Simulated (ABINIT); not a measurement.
# A self-consistent single point of CdIn2S4 (Fd-3m, 14 atoms in the cell) with ABINIT

Level of theory: revPBE, PAW (JTH v2.0 PBE PAW, files made for PBE) (plane waves; ABINIT).

Input:

```
# CdIn2S4, JTH v2.0 PBE PAW
pp_dirpath "./"
pseudos "Cd.GGA_PBE-JTH.xml, In.GGA_PBE-JTH.xml, S.GGA_PBE-JTH.xml"
acell 3*1.0
rprim
         0.0000000000   10.3416660567   10.3416660567
        10.3416660567    0.0000000000   10.3416660567
        10.3416660567   10.3416660567    0.0000000000
natom 14
ntypat 3
znucl 48 49 16
typat 1 1 2 2 2 2 3 3 3 3 3 3 3 3
xcart
         0.0000000000    0.0000000000    0.0000000000
         5.1708330284    5.1708330284    5.1708330284
         7.7562495426   12.9270825709    7.7562495426
        12.9270825709    7.7562495426    7.7562495426
         7.7562495426    7.7562495426   12.9270825709
        12.9270825709   12.9270825709   12.9270825709
        12.6995659177    7.9837661958   12.6995659177
        17.8703989461   13.1545992242   13.1545992242
        12.6995659177   12.6995659177    7.9837661958
        13.1545992242   17.8703989461   13.1545992242
         7.9837661958    7.9837661958    7.9837661958
        17.8703989461   17.8703989461   17.8703989461
         7.9837661958   12.6995659177   12.6995659177
        13.1545992242   13.1545992242   17.8703989461
ecut 21
pawecutdg 42
pawxcdev 0
ixc 14
occopt 7
tsmear 0.00073499
nband 77
kptopt 1
ngkpt 3 3 3
nshiftk 1
shiftk 0 0 0
nstep 50
tolvrs 1.0e-12
prtwf 0
prtden 0
enunit 1
```

Log, with long lists cut:

```
 Symmetries : space group Fd -3 m (#227); Bravais cF (face-center cubic)

 -outvars: echo values of preprocessed input variables --------
            acell      1.0000000000E+00  1.0000000000E+00  1.0000000000E+00 Bohr
             ecut      2.10000000E+01 Hartree
           enunit           1
              ixc          14
         kptrlatt        3    0    0      0    3    0      0    0    3
          kptrlen      4.38759732E+01
            natom          14
            nband          77
            ngfft          64      64      64
          ngfftdg          90      90      90
             nkpt           4
            nstep          50
             nsym          48
           ntypat           3
           occopt           7
        pawecutdg      4.20000000E+01 Hartree
         pawxcdev           0
            rprim      0.0000000000E+00  1.0341666057E+01  1.0341666057E+01
                       1.0341666057E+01  0.0000000000E+00  1.0341666057E+01
                       1.0341666057E+01  1.0341666057E+01  0.0000000000E+00
          spgroup         227
           tolvrs      1.00000000E-12
           tsmear      7.34990000E-04 Hartree
            typat      1  1  2  2  2  2  3  3  3  3  3  3  3  3
           useylm           1
             xred      1.2086998069E-12  1.2086998069E-12  1.2086998069E-12
                       2.5000000000E-01  2.5000000000E-01  2.5000000000E-01
                       6.2500000000E-01  1.2500000000E-01  6.2500000000E-01
                       1.2500000000E-01  6.2500000000E-01  6.2500000000E-01
                       6.2500000000E-01  6.2500000000E-01  1.2500000000E-01
                       6.2500000000E-01  6.2500000000E-01  6.2500000000E-01
                       3.8600000000E-01  8.4200000000E-01  3.8600000000E-01
                       4.0800000000E-01  8.6400000000E-01  8.6400000000E-01
                       3.8600000000E-01  3.8600000000E-01  8.4200000000E-01
                       8.6400000000E-01  4.0800000000E-01  8.6400000000E-01
                       3.8600000000E-01  3.8600000000E-01  3.8600000000E-01
                       8.6400000000E-01  8.6400000000E-01  8.6400000000E-01
                       8.4200000000E-01  3.8600000000E-01  3.8600000000E-01
                       8.6400000000E-01  8.6400000000E-01  4.0800000000E-01
            znucl       48.00000   49.00000   16.00000

== DATASET  1 ==================================================================

 Exchange-correlation functional for the present dataset will be:
  GGA: revPBE functional - ixc=14
 Citation for XC functional:
  Zhang and Yang, PRL 80, 890 (1998)

 Real(R)+Recip(G) space primitive vectors, cartesian coordinates (Bohr,Bohr^-1):
 R(1)=  0.0000000 10.3416661 10.3416661  G(1)= -0.0483481  0.0483481  0.0483481
 R(2)= 10.3416661  0.0000000 10.3416661  G(2)=  0.0483481 -0.0483481  0.0483481
 R(3)= 10.3416661 10.3416661  0.0000000  G(3)=  0.0483481  0.0483481 -0.0483481
 Unit cell volume ucvol=  2.2120835E+03 bohr^3
 Angles (23,13,12)=  6.00000000E+01  6.00000000E+01  6.00000000E+01 degrees

 Coarse grid specifications (used for wave-functions):

 getcut: wavevector=  0.0000  0.0000  0.0000  ngfft=  64  64  64
         ecut(hartree)=     21.000   => boxcut(ratio)=   2.12129

 Fine grid specifications (used for densities):

 getcut: wavevector=  0.0000  0.0000  0.0000  ngfft=  90  90  90
         ecut(hartree)=     42.000   => boxcut(ratio)=   2.10960

   2.23368037E+04                                ecore*ucvol(ha*bohr**3)

_setup2: Arith. and geom. avg. npw (full set) are   10164.481   10164.437

--- !BeginCycle
solver: {iscf: 17, nstep: 50, nline: 4, wfoptalg: 10, }
tolerances: {tolvrs: 1.00E-12, }
...

     iter   Etot(hartree)      deltaE(h)  residm     nres2
 ETOT  1  -409.16635195316    -4.092E+02 2.442E-01 2.988E+01
 ETOT  2  -409.72109078946    -5.547E-01 1.097E-02 9.457E+00
 ETOT  3  -409.71531659044     5.774E-03 6.939E-03 1.974E+00
 ETOT  4  -409.71814512202    -2.829E-03 3.301E-03 1.901E-01
 ETOT  5  -409.72012091711    -1.976E-03 3.165E-03 4.211E-02
 ETOT  6  -409.72094764297    -8.267E-04 1.475E-03 5.079E-03
   [... 25 lines left out ...]
 ETOT 32  -409.72161737269     7.333E-12 2.804E-05 1.732E-11
 ETOT 33  -409.72161737271    -1.461E-11 3.820E-05 5.843E-12
 ETOT 34  -409.72161737271    -7.333E-12 2.366E-05 9.345E-12
 ETOT 35  -409.72161737271     4.434E-12 3.176E-05 5.136E-12
 ETOT 36  -409.72161737272    -1.404E-11 1.973E-05 3.947E-13

 At SCF step   36       nres2   =  3.95E-13 < tolvrs=  1.00E-12 =>converged.

 Cartesian components of stress tensor (hartree/bohr^3)
  sigma(1 1)= -1.08897936E-04  sigma(3 2)=  0.00000000E+00
  sigma(2 2)= -1.08897936E-04  sigma(3 1)=  0.00000000E+00
  sigma(3 3)= -1.08897936E-04  sigma(2 1)=  0.00000000E+00

 ----iterations are completed or convergence reached----

 reduced coordinates (array xred) for   14 atoms
       0.000000000001      0.000000000001      0.000000000001
       0.250000000001      0.250000000001      0.250000000001
       0.625000000001      0.125000000001      0.625000000001
       0.125000000001      0.625000000001      0.625000000001
       0.625000000001      0.625000000001      0.125000000001
       0.625000000001      0.625000000001      0.625000000001
       0.386000000000      0.842000000004      0.386000000000
       0.407999999998      0.864000000002      0.864000000002
       0.386000000000      0.386000000000      0.842000000004
       0.864000000002      0.407999999998      0.864000000002
       0.386000000000      0.386000000000      0.386000000000
       0.864000000002      0.864000000002      0.864000000002
       0.842000000004      0.386000000000      0.386000000000
       0.864000000002      0.864000000002      0.407999999998
 cartesian forces (eV/Angstrom) at end:
    1      0.00000000000000    -0.00000000000000    -0.00000000000000
    2      0.00000000000000    -0.00000000000000    -0.00000000000000
    3      0.00000000000000    -0.00000000000000    -0.00000000000000
    4      0.00000000000000    -0.00000000000000    -0.00000000000000
    5      0.00000000000000    -0.00000000000000    -0.00000000000000
    6      0.00000000000000    -0.00000000000000    -0.00000000000000
    7      0.25094858915749    -0.25094858915749     0.25094858915749
    8      0.25094858915749    -0.25094858915749    -0.25094858915749
    9      0.25094858915749     0.25094858915749    -0.25094858915749
   10     -0.25094858915749     0.25094858915749    -0.25094858915749
   11     -0.25094858915749    -0.25094858915749    -0.25094858915749
   12      0.25094858915749     0.25094858915749     0.25094858915749
   13     -0.25094858915749     0.25094858915749     0.25094858915749
   14     -0.25094858915749    -0.25094858915749     0.25094858915749
 frms,max,avg= 1.8969930E-01 2.5094859E-01   0.000E+00  0.000E+00  0.000E+00 e/A
 length scales=  1.000000000000  1.000000000000  1.000000000000 bohr
              =  0.529177208590  0.529177208590  0.529177208590 angstroms
 Fermi (or HOMO) energy (eV) =   4.46595   Average Vxc (eV)=  -9.30726
 Eigenvalues (   eV  ) for nkpt=   4  k points:
 kpt#   1, nband= 77, wtk=  0.03704, kpt=  0.0000  0.0000  0.0000 (reduced coord)
  -9.99455   -9.99455   -9.99455   -9.60966   -9.56967   -9.56967   -9.51148   -9.51148
  -9.51148   -9.44837   -9.44837   -9.44837   -9.43307   -9.43307   -9.39196   -9.39196
  -9.39196   -9.36203   -9.36203   -9.36203   -8.71362   -7.75830   -7.51155   -7.51155
  -7.51155   -6.63260   -6.63260   -6.63260   -3.31355   -3.31355   -3.30292   -3.30292
  -3.30292   -3.27677   -3.27677   -3.27677   -3.26811   -3.26811   -1.32011   -1.28068
  -1.28068   -1.28068   -0.74779    0.37370    0.37370    1.83604    1.83604    1.83604
   2.30094    2.30094    2.30094    3.55188    3.55188    3.55188    3.64887    3.64887
   3.64887    3.75508    3.75508    3.88703    3.88703    3.88703    5.24755    6.14770
   6.14770    6.14770    6.40917    7.75171    8.42171    8.42171    8.42171    9.97431
   9.97431    9.97431   10.42359   10.42359   10.84513
 prteigrs : prtvol=0 or 1, do not print more k-points.

--- !EnergyTerms
comment             : Components of total free energy in Hartree
kinetic             :  1.17439730094931E+02
hartree             :  1.32015308976129E+02
xc                  : -6.62621579088110E+01
Ewald energy        : -2.94689732540137E+02
psp_core            :  1.00976311607721E+01
local_psp           : -3.71806024215355E+02
spherical_terms     :  6.34836266932537E+01
internal            : -4.09721617739216E+02
'-kT*entropy'       : -3.23127132568456E-18
total_energy        : -4.09721617739216E+02
total_energy_eV     : -1.11490922160420E+04
...

-Cartesian components of stress tensor (GPa)         [Pressure=  3.2039E+00 GPa]
- sigma(1 1)= -3.20388736E+00  sigma(3 2)=  0.00000000E+00
- sigma(2 2)= -3.20388736E+00  sigma(3 1)=  0.00000000E+00
- sigma(3 3)= -3.20388736E+00  sigma(2 1)=  0.00000000E+00

 Calculation completed.
```

The run converged in 36 iterations.

The starting cell has typed, rounded lattice constants, without a prior relaxation at this level. Its lattice was rescaled by a random factor within 2.5 % of one. The potentials were made for another functional than the one used. With a pressure of about 3 GPa the cell is away from its equilibrium volume at this level.

Cost on one core of a shared machine: roughly 8 min.
